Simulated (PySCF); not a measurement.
PySCF 2.14.0, PBE0/def2-svp: Zr(Cl)2(NH2)(OSiH3) ([NH2][Zr]([Cl])([Cl])[O][SiH3]), 11 atoms. The geometry is a generated start, not checked to be a minimum at this level.

| Item | Result |
|---|---|
| task | energy |
| method | pbe0 |
| basis | def2-svp |
| mol.max_memory | 7000 MB |
| mf.init_guess | minao (default) |
| mf.DIIS | CDIIS (default) |
| mf.diis_space | 8 (default) |
| mf.conv_tol | 1e-09 (default) |
| mf.grids.level | 3 (default) |
| effective core potentials | those of the basis set, past Kr |
| basis functions (reference run) | 138 |
| grid points (reference run) | 156360 |

```xyz
11

Zr     0.6054     0.2890     1.0648
Cl     2.4389     0.7188     2.3671
Cl    -0.5172    -1.2091     2.3586
N     -0.6037     1.8422     0.7265
H     -1.1843     2.2789     1.4531
H     -0.9779     2.1484    -0.1759
O      1.0692    -0.6145    -0.5285
Si     0.0213    -1.2384    -1.5886
H     -1.2059    -1.6625    -0.8515
H      0.6769    -2.3682    -2.2538
H     -0.3227    -0.1846    -2.5719
```

The reference run uses exact four-centre integrals. One run each, on a shared machine, so no times are given.

Settings tried, all else as in the reference:
- density fitting of J alone, exact K
- density fitting, auxbasis = autoaux
- COSX exchange (sgx_fit, pjs) with fitted J, mf.with_df.grids_level_i = 1, mf.with_df.grids_level_f = 3
- COSX exchange (sgx_fit, pjs) with fitted J, mf.with_df.grids_level_i = 1, mf.with_df.grids_level_f = 1
- density fitting
- COSX exchange (sgx_fit, pjs) with fitted J, mf.with_df.grids_level_i = 1, mf.with_df.grids_level_f = 4
- density fitting, auxbasis = def2-universal-jfit
- COSX exchange (sgx_fit, pjs) with fitted J, mf.with_df.grids_level_i = 1, mf.with_df.grids_level_f = 2 (default)

Problem. Sort the settings: which keep to the reference within 1.0 meV/atom in energy, and which don't?

Solution. Within it: density fitting, auxbasis = autoaux; density fitting; COSX exchange (sgx_fit, pjs) with fitted J, mf.with_df.grids_level_i = 1, mf.with_df.grids_level_f = 2 (default); COSX exchange (sgx_fit, pjs) with fitted J, mf.with_df.grids_level_i = 1, mf.with_df.grids_level_f = 3; COSX exchange (sgx_fit, pjs) with fitted J, mf.with_df.grids_level_i = 1, mf.with_df.grids_level_f = 4; density fitting of J alone, exact K; COSX exchange (sgx_fit, pjs) with fitted J, mf.with_df.grids_level_i = 1, mf.with_df.grids_level_f = 1. Outside: density fitting, auxbasis = def2-universal-jfit.

```json
[
 {"setting": "density fitting, auxbasis = autoaux", "energy against the reference": "+0.074 meV/atom"},
 {"setting": "density fitting", "energy against the reference": "−0.18 meV/atom"},
 {"setting": "COSX exchange (sgx_fit, pjs) with fitted J, mf.with_df.grids_level_i = 1, mf.with_df.grids_level_f = 2 (default)", "energy against the reference": "−0.28 meV/atom"},
 {"setting": "COSX exchange (sgx_fit, pjs) with fitted J, mf.with_df.grids_level_i = 1, mf.with_df.grids_level_f = 3", "energy against the reference": "−0.33 meV/atom"},
 {"setting": "COSX exchange (sgx_fit, pjs) with fitted J, mf.with_df.grids_level_i = 1, mf.with_df.grids_level_f = 4", "energy against the reference": "−0.33 meV/atom"},
 {"setting": "density fitting of J alone, exact K", "energy against the reference": "−0.34 meV/atom"},
 {"setting": "COSX exchange (sgx_fit, pjs) with fitted J, mf.with_df.grids_level_i = 1, mf.with_df.grids_level_f = 1", "energy against the reference": "−0.35 meV/atom"},
 {"setting": "density fitting, auxbasis = def2-universal-jfit", "energy against the reference": "+3600 meV/atom"}
]
```

Total energies are compared; such shifts often cancel in part in energy differences. sgx_fit (COSX, pjs=True) fits J as well, so its difference is the sum of the grid's shift in exchange and the fit's in Coulomb. def2-universal-jfit is made for Coulomb alone and misses functions that exchange needs. No test of the SCF solution's stability was run. Also tried and not ranked: density fitting, auxbasis = def2-universal-jkfit (same energy as a listed run). The tolerance is a choice made for this comparison.
